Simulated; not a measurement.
A constructed model of the (111) surface of fcc Al, a layer of Ru in place of the third plane (bottom of the slab: a bare face, its two planes held)

Method: PBE (plane waves to 420 eV, PAW).

Slab: 6 atoms, 12.0 Å thick at the start with caps and adatoms (thin: gaps and levels are the slab's own); k 15x15x1, smearing 0.1 eV, dipole-corrected; 2 atoms held, the rest relaxed from a start with the Ru plane farther from its neighbours than Al planes are from each other (the energy released depends on this start); symmetry of the start imposed; no spin, no spin-orbit, no U. In PBE it is, or lies within 0.01 eV a 1x1 cell of, the lowest of the 2 structures of its composition computed so far; larger cells were not tried.

```json
{
  "work_function_of_the_top_face": "4.09 eV",
  "energy_released_by_relaxation": "1.24 eV",
  "cost": "around 90 core-seconds (rough)"
}
```
